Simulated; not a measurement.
A computed series for HgS: response to strain

The parent structure is HgS in the zinc blende structure (space group F-43m, No. 216; a = 5.992 Å). Axes: x, y, z lie along the cube axes.

Strains are applied to the cell and any free atomic positions relax.

Level of theory: plane-wave PAW DFT at the PBE level (unnamed code 420 eV), without spin-orbit coupling.

Notes on the quantities. energy relative to the base: free energy F.

```
change                       volume per atom  energy relative to the base
---------------------------  ---------------  ---------------------------
base                                26.89 Å³                   0 meV/atom
tensor shear ε_xy = +0.57 %         26.89 Å³                +0.3 meV/atom
tensor shear ε_xy = +1.43 %         26.88 Å³                +1.7 meV/atom
tensor shear ε_xy = +0.86 %         26.88 Å³                +0.6 meV/atom
tensor shear ε_xy = +0.29 %         26.89 Å³                +0.1 meV/atom
tensor shear ε_xy = +2.00 %         26.88 Å³                +3.3 meV/atom
tensor shear ε_xy = +1.71 %         26.88 Å³                +2.4 meV/atom
tensor shear ε_xy = +1.14 %         26.88 Å³                +1.1 meV/atom
```

No phonon test of stability was made. All final runs are without spin polarisation.
